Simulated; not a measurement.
Consider PtAs2 (space group Pa-3, No. 205; a = 6.058 Å).

(Cell as relaxed with PBE.)

Levels (PAW, earlier PAW set): PBE (420 eV, no spin-orbit coupling); PBEsol (420 eV, without spin-orbit coupling).

Each level relaxes its own structure.

| base | PBE | PBEsol |
|---|---|---|
| volume per atom | 18.53 Å³ | 17.82 Å³ |
| lattice parameter a | 605.8 pm | 598.0 pm |

Modification: every lattice vector is stretched by 1.32 %; the atoms relax in the strained cell.

```tsv
quantity	PBE	PBEsol
pressure	-4.8 GPa	-5.5 GPa
energy relative to the base (free energy F)	+12 meV/atom	+13 meV/atom
```

PBE's pressure lies 0.7 GPa above PBEsol's; PBE's energy relative to the base lies 1.3 meV/atom below PBEsol's. Neither level is exact; PBEsol is the comparison here, not a measurement.

A case with no gap was solved on a k-mesh chosen for an insulator, which is coarse for it. No phonon test of stability was made. All final runs are without spin polarisation.
